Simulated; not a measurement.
BP: holes 5.0×10^21 cm⁻³

Base system: BP in the zinc blende structure (space group F-43m, No. 216; a = 4.537 Å).

The change: 0.117 holes added to each cell, a density of 5.0×10^21 cm⁻³, with a uniform compensating background at fixed cell and a 300 K Fermi–Dirac width.

All numbers come from r2SCAN (PAW, spin-orbit coupling left out). Γ-centred 29×29×29 mesh, Fermi–Dirac width 0.0259 eV.

| quantity | base | changed | shift |
|---|---|---|---|
| gap between the host's bands | 1.41 eV | 1.48 eV | +0.07 eV |
| gap character | indirect, Γ → a point along ⟨100⟩, about 1.1 Å⁻¹ from Γ | indirect, Γ → a point along ⟨100⟩, about 1.1 Å⁻¹ from Γ | – |
| Fermi level relative to the doped band's edge (positive inside the band; to 0.05 eV) | – | +0.80 eV | – |

Final structure:

```
BP
1.0
    0.00000     2.26828     2.26828
    2.26828     0.00000     2.26828
    2.26828     2.26828     0.00000
P B
1 1
Direct
  0.75000   0.75000   0.75000
  0.00000   0.00000   0.00000
```
Cell charge +0.116706.

Carriers are added with a uniform compensating background; total energy and stress of such cells depend on the potential's zero and are not compared; many-body gap narrowing is missing at this level. Stability against distortions to lower symmetry was not tested.
